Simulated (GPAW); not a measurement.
**Worked example: self-consistent single point of Ge (R-3m, 2 atoms in the cell) in GPAW**

Method: PBE, GPAW PAW datasets PBE (gpaw-data 1.0.1) (plane waves; GPAW).

This input was run:

```python
from ase import Atoms
from ase.units import GPa
from gpaw import GPAW, PW, FermiDirac

atoms = Atoms(['Ge', 'Ge'],
              cell=[[0.000000, 2.843145, 2.843145],
                    [2.843145, 0.000000, 2.843145],
                    [2.843145, 2.843145, 0.000000]],
              positions=[[0.028869, 0.028869, 0.028869],
                         [1.421572, 1.421572, 1.421572]],
              pbc=True)

calc = GPAW(mode=PW(600),
            xc='PBE',
            kpts=(5, 5, 5),
            occupations=FermiDirac(0.01),
            nbands=-8,
            convergence={'bands': -6},
            symmetry={'symmorphic': False, 'tolerance': 0.0005},
            maxiter=100,
            txt='-')

atoms.calc = calc

energy = atoms.get_potential_energy()
print('Energy (eV):', round(energy, 6))
forces = atoms.get_forces()
print('Forces (eV/Ang):')
print(forces.round(5))
stress = atoms.get_stress()
print('Stress (GPa, Voigt):', (stress / GPa).round(4))
```

The program printed (abridged):

```
Input parameters:
  convergence: {bands: -6}
  kpts: [5 5 5]
  maxiter: 100
  mode: {ecut: 600.0,
         name: pw}
  nbands: -8
  occupations: {fixmagmom: False,
                name: fermi-dirac,
                width: 0.01}
  symmetry: {symmorphic: False,
             tolerance: 0.0005}
  xc: PBE

species:
  Ge:
    name: Germanium
    Z: 32.0
    valence: 4
    core: 28
    charge: 0.0
    file: Ge.PBE.gz

    # Using partial waves for Ge as LCAO basis

Reference energy: -114195.275705  # eV

Spin-paired calculation

Convergence criteria:
 Maximum [total energy] change in last 3 cyles: 0.0005 eV / valence electron
 Maximum integral of absolute [dens]ity change: 0.0001 electrons / valence electron
 Maximum integral of absolute [eigenst]ate change: 4e-08 eV^2 / valence electron
 Maximum number of scf [iter]ations: 100

Symmetries present (total): 6
Symmetries with fractional translations: 0
125 k-points: 5 x 5 x 5 Monkhorst-Pack grid
19 k-points in the irreducible part of the Brillouin zone
       k-points in crystal coordinates                weights
   0:     0.00000000    0.00000000    0.00000000          1/125
   1:     0.20000000    0.00000000   -0.20000000          6/125
   2:     0.20000000    0.00000000    0.00000000          6/125
   [... 7 lines left out ...]
          ...
  18:     0.40000000    0.40000000    0.40000000          2/125

Wave functions: Plane wave expansion
  Cutoff energy: 600.000 eV
  Number of coefficients (min, max): 1471, 1549
  Pulay-stress correction: 0.000000 eV/Ang^3 (de/decut=0.000000)

Occupation numbers: Fermi-Dirac:
  width: 0.0100  # eV

Eigensolver

Densities:
  Coarse grid: 24*24*24 grid
  Fine grid: 48*48*48 grid
  Total Charge: 0.000000

Density mixing:
  Method: separate
  Backend: pulay
  Linear mixing parameter: 0.05
  old densities: 5
  Damping of long wavelength oscillations: 50

Hamiltonian:
  XC and Coulomb potentials evaluated on a 48*48*48 grid
  External potential:
    NoExternalPotential

XC parameters: PBE with 2 nearest neighbor stencil

Number of atoms: 2
Number of atomic orbitals: 8
Number of bands in calculation: 12
Number of valence electrons: 8
Bands to converge: 6

Density initialized from atomic densities
  8 bands from LCAO basis set
  4 bands from random numbers

Atomic positions and initial magnetic moments

Positions:
   0 Ge     0.028869    0.028869    0.028869    ( 0.0000,  0.0000,  0.0000)
   1 Ge     1.421572    1.421572    1.421572    ( 0.0000,  0.0000,  0.0000)

Unit cell:
           periodic     x           y           z      points  spacing
  1. axis:    yes    0.000000    2.843145    2.843145    24     0.1368
  2. axis:    yes    2.843145    0.000000    2.843145    24     0.1368
  3. axis:    yes    2.843145    2.843145    0.000000    24     0.1368

  Lengths:   4.020814   4.020814   4.020814
  Angles:   60.000000  60.000000  60.000000

Effective grid spacing dv^(1/3) = 0.1493

     iter     time        total  log10-change:
                         energy   eigst   dens
iter:   1 --:--:--    -8.939897   +0.20
iter:   2 --:--:--    -8.937167   -1.93  -0.88
iter:   3 --:--:--    -8.914368   -2.12  -0.89
iter:   4 --:--:--    -8.905683   -3.66  -1.55
iter:   5 --:--:--    -8.904920   -3.74  -1.84
iter:   6 --:--:--    -8.904809c  -4.93  -2.13
iter:   7 --:--:--    -8.904796c  -6.49  -3.10
iter:   8 --:--:--    -8.904822c  -5.73  -2.91
iter:   9 --:--:--    -8.904822c  -7.66c -3.82
iter:  10 --:--:--    -8.904822c  -7.51c -4.00c

Converged after 10 iterations.

Dipole moment: (-3.856464, -3.856464, -3.856464) |e|*Ang

Energy contributions relative to reference atoms: (reference = -114195.275705)

Kinetic:        +24.809641
Potential:      -22.111538
External:        +0.000000
XC:             -11.607354
Entropy (-ST):   -0.000250
Local:           +0.004554
SIC:             +0.000000
--------------------------
Free energy:     -8.904948
Extrapolated:    -8.904822

Showing only first 2 kpts
 Kpt  Band  Eigenvalues  Occupancy
  0     2      5.79199    2.00000
  0     3      5.97481    0.97174
  0     4      5.97481    0.97174
  0     5      8.27412    0.00000

  1     2      2.72665    2.00000
  1     3      4.77220    2.00000
  1     4      7.77833    0.00000
  1     5      9.90907    0.00000

Fermi level: 5.97424

No gap
No difference between direct/indirect transitions
Energy (eV): -8.904822

Forces in eV/Ang:
  0 Ge   -0.34623   -0.34623   -0.34623
  1 Ge    0.34623    0.34623    0.34623

Stress tensor:
    -0.019978    -0.006041    -0.006041
    -0.006041    -0.019978    -0.006041
    -0.006041    -0.006041    -0.019978
Stress (GPa, Voigt): [-3.2008 -3.2008 -3.2008 -0.9679 -0.9679 -0.9679]
```

The run converged in 10 iterations. GPAW prints stress with tension positive.

The starting cell has typed, rounded lattice constants, without a prior relaxation at this level. Its lattice was rescaled by up to half a per cent. One atom was moved a little off its site on purpose. With a pressure of about 3 GPa the cell is away from its equilibrium volume at this level.
